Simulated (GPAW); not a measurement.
Density of states of a sheet of Te2Pt (3 atoms in the cell).

```xyz
3
Lattice="4.0051 0.0000 0.0000 -2.0026 3.4686 0.0000 0.0000 0.0000 17.2633" Properties=species:S:1:pos:R:3 pbc="T T T"
Pt     0.0000     0.0000     8.6316
Te     0.0000     2.3124    10.2633
Te     2.0026     1.1562     7.0000
```

Computed with PBE, GPAW PAW datasets PBE (gpaw-data 1.0.1) (plane waves; GPAW 25.7.0).

SCF settings: mode = pw; ecut = 550 eV; xc = PBE; kpts = 7 7 1; mesh shift (steps) = 0 0 0; occupations.name = methfessel-paxton; occupations.width = 0.1 eV; occupations.order = 0; nbands = -7; convergence.density = 1e-05 e/electron; symmetry.symmorphic = false; symmetry.tolerance = 0.0005; maxiter = 100. Keys of the DOS step: dos_kpts = 7 7 1; dos_width = 0.05 eV.

The starting cell was generated: these elements placed on a structure prototype, without a prior relaxation; it need not be a known phase or ordering of this composition. The forces on the Te atoms reach 1.9 eV/Å, so the sheet is far from its relaxed shape, and the states around zero may not be there in relaxed PtTe2. Its lattice was rescaled in the plane by a random factor within 2.5 % of one. Spin-orbit coupling is off. Spin polarisation is off.

Total DOS (both spins), as means of the tabulated values in each energy bin; the zero is the program's Fermi level or highest filled level, and the curve is cut to this window:

```
E (eV) | states/eV/cell
    -7.75 |  0.00
    -7.25 |  0.00
    -6.75 |  0.00
    -6.25 |  0.00
    -5.75 |  0.11
    -5.25 | ####### 1.62
    -4.75 | ####### 1.82
    -4.25 | ############################## 7.46
    -3.75 | ################ 4.01
    -3.25 | ################ 3.92
    -2.75 | ######################## 5.91
    -2.25 | ##### 1.28
    -1.75 | ############# 3.31
    -1.25 | ################ 4.01
    -0.75 | ###### 1.52
    -0.25 | ### 0.63
     0.25 | ######### 2.17
     0.75 | ################ 4.05
```

Around zero the curve holds about 1.1 states/eV/cell. With a 7 × 7 × 1 mesh and only 0.05 eV of broadening, this value and the finer structure of the curve depend on the k-point sampling; a denser mesh is needed to settle them.
